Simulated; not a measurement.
## H on the 1x1 (110) surface of 3C silicon carbide (cut with top plane C + Si), one in a 2x2 cell, started at the site 'over C at depth 1.5 Å'

The numbers are results of PBE (plane waves to 420 eV, PAW), not measurements.

Model: 49-atom slab, 7.7 Å thick at the start under the adsorbate (thin: gaps and levels are the slab's own), 3x3x1 mesh, Fermi-Dirac 0.01 eV, dipole correction, 24 atoms held, the rest relaxed; held to the start's symmetry, so lower structures may exist; spin-polarised, ending with about 1.0 μB a cell; orders that need a larger cell were not tried, no spin-orbit, no U, no dispersion correction. At the end it is bonded to Si. In PBE this state lies 1.04 eV over the lowest of the starts that converged ('over Si at depth 1.5 Å').

The adsorption energy against ½ H2(g) comes out as -0.24 eV, the change of the step from the bottom to the top vacuum level, against the clean slab comes out as -0.11 eV and the energy released by relaxation is 1.40 eV. The height of the binding atom over the mean of the top host atoms is 1.41 Å and the magnetic moment of the cell is 1.00 μB. The nearest host atoms of the binding atom comes out as Si at 1.49 Å, C at 2.77 Å, C at 2.77 Å and the largest move of a host atom is 0.37 Å. The cost is roughly 16 core-minutes.

A negative adsorption energy means that the adsorbate is more stable on the surface than in its reference.
